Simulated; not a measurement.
System: interstitial Cu in hexagonal WC (neutral cell). The step: Cu moves alone to another site; the atom moves 2.84 Å along (0.00, 0.00, 1.00) of the unit cell; the moving atom starts with neighbours 3 C at 1.84; 6 W at 2.34 Å and ends with 3 C at 1.84; 6 W at 2.34 Å. A PBE band (plane-wave PAW, a 3×3×3 k-point mesh shifted by half a step along c, 54 host sites, 27 SCF runs with any check of the saddle's order, static, no finite-size correction) gives a forward barrier of 5.93 eV. The saddle point's order was not checked, and it lies on a symmetry element of the cell, where a band can be held. Sites that were not tried may lie lower.

Single points at the band's start and saddle point can refine it. Rough cost of one point, in units of the band's mean SCF on the same machine:

| Level | Cost of one point |
|---|---|
| PBE, a 4×4×4 k-point mesh shifted by half a step along c | about 3 |
| r2SCAN at 500 eV, a 3×3×3 k-point mesh shifted by half a step along c | under 2 |

Task: Which of these move the barrier by more than 0.1 eV, and how far does each move it?

Result: Not one does. PBE, a 4×4×4 k-point mesh shifted by half a step along c: -0.02 eV; r2SCAN at 500 eV, a 3×3×3 k-point mesh shifted by half a step along c: +0.01 eV. Each functional is compared with PBE at the same k-points.

The program is a first-principles code.
